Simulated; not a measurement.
A computed series for PbTe: response to strain

The reference is PbTe in the rock salt structure (space group Fm-3m, No. 225; a = 6.442 Å). Axes: x, y, z lie along the cube axes.

Strains are applied to the cell and any free atomic positions relax; under biaxial strain the out-of-plane vector relaxes too.

Level of theory: PBEsol/PAW, no SOC.

```json
[
 {"biaxial strain, plane normal [111], relaxed out of plane (%)": "0", "band gap (eV)": "0.65"},
 {"biaxial strain, plane normal [111], relaxed out of plane (%)": "0.42", "band gap (eV)": "0.60"},
 {"biaxial strain, plane normal [111], relaxed out of plane (%)": "0.83", "band gap (eV)": "0.55"},
 {"biaxial strain, plane normal [111], relaxed out of plane (%)": "1.25", "band gap (eV)": "0.50"},
 {"biaxial strain, plane normal [111], relaxed out of plane (%)": "1.67", "band gap (eV)": "0.46"},
 {"biaxial strain, plane normal [111], relaxed out of plane (%)": "2.08", "band gap (eV)": "?"},
 {"biaxial strain, plane normal [111], relaxed out of plane (%)": "2.5", "band gap (eV)": "0.36"}
]
```

Problem. Fit E_g = E₀ + Dε (ε in %) to the rows shown and predict the withheld row.

Solution. Least squares on the printed values gives E₀ = 0.65 eV, D = -115 meV per % of strain (largest residual 0.00 eV); this predicts 0.41 eV, and the run gives 0.41 eV, in agreement.

Spin-orbit coupling, missing from the scalar runs, can matter with Pb and Te. Stability against distortions was not tested.
